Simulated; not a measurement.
## PBE against PBEsol: AlN, pressure 7.5 GPa

Consider AlN in the rock salt structure (space group Fm-3m, No. 225; a = 4.0706 Å; a model cell, its experimental status unchecked).

(Cell as relaxed with PBE.)

Levels (PAW): PBE (420 eV, scalar-relativistic without spin-orbit coupling); PBEsol (420 eV, spin-orbit coupling left out).

Each level relaxes its own structure.

| base | PBE | PBEsol |
|---|---|---|
| volume per atom | 8.43 Å³ | 8.27 Å³ |
| lattice parameter a | 7.692 bohr | 7.644 bohr |
| band gap | 4.44 eV | 4.55 eV |

One thing is altered: cell and atoms relaxed at a pressure of 7.5 GPa.

| quantity | PBE | PBEsol |
|---|---|---|
| electron mass | 0.58 mₑ along k, 0.34 mₑ across (at X) | ? |
| smallest direct gap | 5.78 eV | ? |
| shortest interatomic distance | 3.810 bohr | ? |
| band gap | 4.71 eV | ? |

Predict the PBEsol column.


- electron mass, PBEsol: 0.59 mₑ along k, 0.34 mₑ across (at X)
- smallest direct gap, PBEsol: 6.02 eV
- shortest interatomic distance, PBEsol: 3.788 bohr
- band gap, PBEsol: 4.81 eV

PBE's smallest direct gap lies 0.24 eV below PBEsol's; PBE's shortest interatomic distance lies 0.022 bohr above PBEsol's (0.6 %); PBE's band gap lies 0.10 eV below PBEsol's. Neither level is exact; PBEsol is the comparison here, not a measurement.

Load acts through the strain it causes; cell and atoms are relaxed under it. Masses are band curvatures over ±0.01 Å⁻¹ around the edge. Along k means along the line from Γ to the band edge. Stability against distortions was not tested. No other phases were tried under pressure. The base started in Pnma and relaxed to Fm-3m at this level. This is not the structure that AlN has at room temperature and ambient pressure.
